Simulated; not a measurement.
# Point defect Li interstitial in zinc-blende ZnS

Method: PBE, PAW (plane waves to 420 eV). A supercell of 64 sites (2×2×2 repeats of a cell of 8 atoms) was used; the energies come from a 2×2×2 shifted sampling of its zone. Site at the start: void with 4Zn nearest. Energies of charged states are corrected for periodic images (point charge plus alignment at distant sites). Dielectric constants: PBE linear response of the host. Host gap at this level: 2.01 eV. Finite-size and sampling errors can reach tenths of an eV here. PBE underestimates the host's gap, which shifts levels and can delocalise carriers. Spin–orbit coupling is left out. Each state is the lowest found from its start.

Formation energies E_f are given with the Fermi level at the valence-band maximum. Chemical conditions: S-rich (Δμ(Li) = -2.04 eV, bounded by Li2S (Fm-3m); only phases computed here count, gases as isolated molecules at 0 K); Zn-rich (Δμ(Li) = -1.22 eV, bounded by Li2S (Fm-3m); only phases computed here count, gases as isolated molecules at 0 K). Reference phases: Li: bcc Li.

The name describes the start; the neighbours show where the atoms ended.

Charges with a result: +1, 0. Others weren't obtained, and one of them could lie lower, also by skipping a charge.

| charge | moment (μB) | largest move off a lattice site (Å) | neighbours of the last Li atom of the defect at the end (Å) | image correction with alignment (eV) | E_f, S-rich (eV) | E_f, Zn-rich (eV) |
|---|---|---|---|---|---|---|
| +1 | not spin-polarised | 0.19 | Zn 2.54, Zn 2.55, Zn 2.55, Zn 2.55 | 0.23 | 0.49 | -0.34 |
| 0* | quenched | 0.20 | Zn 2.55, Zn 2.55, Zn 2.55, Zn 2.56, S 2.67, S 2.67, S 2.68, S 2.68 (the shell may go on) | – | – | – |

* At this level the carrier isn't localised at the defect: at charge 0 electrons occupy the conduction band. Such a state is shallow or no state of the defect, and this cell gives it no level.

Starting moments that weren't kept: charge 0 began with 1 μB and ended with 0.0.

Not the lowest form: the same atoms on another site or from another start ended lower, by 0.29 eV at charge +1.
